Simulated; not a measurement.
## Amorphous Si24O48C

The cell was made by melting and quenching with the CHGNet potential and then relaxed with DFT. O atoms were pushed apart under 1.9 Å during the dynamics, to hinder bonds among them. The hot cell started wider than the set density and was brought back towards it in steps. It is the lowest in DFT energy of 2 quenches. It is a model cell: composition and starting density were chosen by hand, and all elements were melted together. No dispersion term was used. Cycles of charging and discharging annealed it further.

Methods: PBE, scalar-relativistic without spin-orbit coupling; r2SCAN, scalar-relativistic without spin-orbit coupling; HSE06, scalar-relativistic without spin-orbit coupling. Geometry, pressure, stress and energy are those of the PBE run. Its sampling: a 2×2×2 Γ-centred mesh; Fermi-Dirac width 0.01 eV; collinear spin, started from moments on atoms (the moments died out). Other functionals are single points at the zone centre (r2SCAN at 500 eV; exact exchange cut at the cell's faces), free to take moments where seeds were set. At PBE the levels at both edges of the gap are localised (band-tail or defect states), and the nearest spread-out levels lie 5.1 eV apart at the zone centre.

```yaml
number_of_atoms_in_the_cell: 73
Density (held, not predicted): 2.20 g/cm^3
volume_per_atom: 101.5 bohr³
Pressure on a 2×2×2 Γ-centred mesh: -1.49 GPa
Largest force and stress component on that mesh (the relaxation ran on the zone centre alone): 0.03 eV/Å and 2.7 GPa
Energy relative to alpha cristobalite + graphite (lowest mix at this level among the phases computed, not always the ambient ones): 0.186 eV/atom
Gap between localised states on a 2×2×2 Γ-centred mesh (PBE): 3.66 eV
Gap between localised states at the zone centre (PBE): 3.73 eV
Gap between localised states at the zone centre (r2SCAN): 4.03 eV
Gap between localised states at the zone centre (HSE06): 4.95 eV
net_moment: 0.00 μB
```

Neighbours within Si-Si 2.60 Å, Si-O 1.90 Å, Si-C 2.19 Å, O-O 1.58 Å, O-C 1.70 Å, C-C 1.78 Å count as bonded. Two cations that share two anions don't count as bonded, nor two that share one unless they lie closer than Si-Si 2.38 Å, Si-C 2.00 Å, C-C 1.63 Å.

```yaml
Mean coordination of Si: 3.92 (1 with 2, 23 with 4)
Mean coordination of O: 1.98 (1 with 1, 47 with 2)
Mean coordination of C: 3.00 (1 with 3)
Mean Si-O bond: 1.642 Å (spread 0.020 Å, 92 counted)
Mean O-C bond: 1.306 Å (spread 0.073 Å, 3 counted)
```

Its density started from a set value of 2.20 g/cm³. The simulated quench (nominally 320 K/ps over its main leg) is rapid and tends to freeze in more defects than a deposited or slowly cooled glass has. One small periodic cell is one sample of the glass; other quenches scatter about these values. The volume was held where the preparation left it and the shape relaxed, at a PBE pressure of -1.5 GPa (tension). Stress components on the final sampling reach 2.7 GPa. Cycles of charging lowered its energy after that relaxation.
